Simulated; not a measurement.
The reference is Cu in the fcc (Cu type) structure (space group Fm-3m, No. 225; relaxed with 0.1 eV smearing).

```yaml
crystal:
  lattice:
    - [0.00000, 1.81450, 1.81450]
    - [1.81450, 0.00000, 1.81450]
    - [1.81450, 1.81450, 0.00000]
  atoms:
    - { symbol: Cu, position: [0.00000, 0.00000, 0.00000] }
```

Cartesian axes are those of the cell as printed.

Computed with plane-wave PAW DFT at the PBE level (unnamed code 420 eV), spin-orbit coupling left out, earlier PAW set.

Before the change:

| Item | Result |
|---|---|
| Pressure | 0.0 GPa |
| Shortest interatomic distance | 4.849 bohr |

Perturbation: tensor shear ε_xy = +2.53 % (engineering shear γ = 0.0506), atoms relaxed at fixed cell.

Question: How does this affect the energy relative to the base?

Answer: The energy grows by 7.6 meV/atom.

Question: What happens to the pressure?

Answer: The pressure (mean of the normal stresses, compression positive) goes from zero to 0.4 GPa.

Question: Predict the new shortest interatomic distance.

Answer: The shortest interatomic distance decreases by 0.1227 bohr, from 4.849 bohr to 4.727 bohr.

The cells carry an imposed strain or load. No phonon test of stability was made. The final runs are not spin-polarised.
